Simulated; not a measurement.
A computed series for MgF2: response to strain

The reference is MgF2 in the rutile structure (space group P4_2/mnm, No. 136; a = 4.639 Å, c = 3.062 Å). Axes: x, y, z lie along a, b, c of the conventional cell.

Strains are applied to the cell and any free atomic positions relax; under biaxial strain the out-of-plane vector relaxes too; under stress the whole cell relaxes.

Calculations: PBEsol (PAW; 420 eV plane waves; without spin-orbit coupling).

Notes on the quantities. pressure: mean of the normal stresses, compression positive.

```csv
case,electron mass,band gap,pressure
base,–,6.89 eV,0.00 GPa
"biaxial strain −3.88 %, plane normal [001], relaxed out of plane","0.50 mₑ out of plane, 0.54 mₑ in plane (at Γ)",7.14 eV,5.28 GPa
"biaxial strain +1.94 %, plane normal [001], relaxed out of plane",0.52 mₑ (at Γ),6.75 eV,-2.18 GPa
tensor shear ε_yz = +0.80 %,"0.53 mₑ along x, 0.53 mₑ along y, 0.51 mₑ along z (at Γ)",6.89 eV,0.01 GPa
"uniaxial stress, 8 GPa tension along x","0.54 mₑ along y, 0.51 mₑ across (at Γ)",6.70 eV,–
```

Masses are band curvatures over ±0.01 Å⁻¹ around the edge. Stability under load was not tested beyond the relaxation. The base started in Pnnm and relaxed to P4_2/mnm at this level.
